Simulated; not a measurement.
Consider a 32-atom cell of (Si,Ge,C) started in the diamond structure, site fractions Si 0.375, Ge 0.500, C 0.125, short-range order +0.13 among the nearest mixed sites of the first mixed sublattice (0 is random, a negative value favours unlike neighbours), space group P1 at the end. Its start:

```
CELL_PARAMETERS angstrom
     -5.31596     5.28842     5.27651
      5.29622    -5.37366     5.34202
      5.27465     5.33233    -5.36172
ATOMIC_POSITIONS crystal
  Si 0.99987 0.24102 0.74988
  C  0.00736 0.52784 0.48615
  Ge 0.00791 0.74349 0.23830
  C  0.25817 0.98830 0.77232
  C  0.01029 0.00264 0.97687
  Ge 0.22072 0.22300 0.48293
  Si 0.21845 0.48862 0.24032
  Ge 0.49292 0.76014 0.76063
  Si 0.24169 0.75208 0.97876
  Si 0.50103 0.00451 0.51915
  Ge 0.49976 0.25073 0.24351
  Ge 0.77410 0.50809 0.76177
  Ge 0.48548 0.45757 0.99418
  Ge 0.77303 0.77339 0.52384
  Ge 0.75917 0.01809 0.24056
  C  0.74316 0.24280 0.01993
  Si 0.24202 0.50375 0.00004
  Si 0.21689 0.74825 0.71514
  Ge 0.24780 0.99318 0.54832
  Si 0.49962 0.19787 0.97439
  Ge 0.21411 0.22172 0.21392
  Ge 0.49748 0.49111 0.74532
  Si 0.48782 0.74113 0.49355
  Ge 0.78846 0.02882 0.98868
  Si 0.49496 0.99637 0.25561
  Ge 0.75793 0.24985 0.80173
  Ge 0.78706 0.50779 0.49912
  Si 0.01328 0.79981 0.99560
  Ge 0.74818 0.75061 0.24302
  Si 0.05179 0.01108 0.78497
  Ge 0.00075 0.30671 0.50975
  Si 0.95875 0.46962 0.24171
```

The mixing enthalpy is taken against the end members in the diamond type, relaxed in the same cell and mesh.

All values below come from PBE (plane waves to 420 eV, PAW). Spin–orbit coupling is left out; PBE gaps are too small against experiment. Its k-point mesh 3×3×3, Fermi–Dirac width 0.01 eV.

| end member | weight | volume per atom (Å³) | PBE gap (eV) |
|---|---|---|---|
| Si | 0.375 | 20.46 | 0.61 |
| Ge | 0.500 | 23.89 | 0.00 |
| C | 0.125 | 5.69 | 4.15 |

Q: Predict the alloy's volume, bond lengths, mixing enthalpy and gap.

A: volume per atom: 18.93 Å³
Ge–Ge bonds (within 1.22 times the sum of covalent radii): 2.438 Å on average, from 2.372 to 2.482 (20)
Ge–Si bonds (within 1.22 times the sum of covalent radii): 2.407 Å on average, from 2.317 to 2.496 (17)
Si–Si bonds (within 1.22 times the sum of covalent radii): 2.356 Å on average, from 2.267 to 2.412 (11)
C–Si bonds (within 1.22 times the sum of covalent radii): 2.031 Å on average, from 1.968 to 2.078 (9)
mixing enthalpy per site of the mixed sublattice: 215 meV
departure of the mean lattice parameter from Vegard's line: -0.9 %
PBE gap over the mesh and listed points off it: 0.07 eV
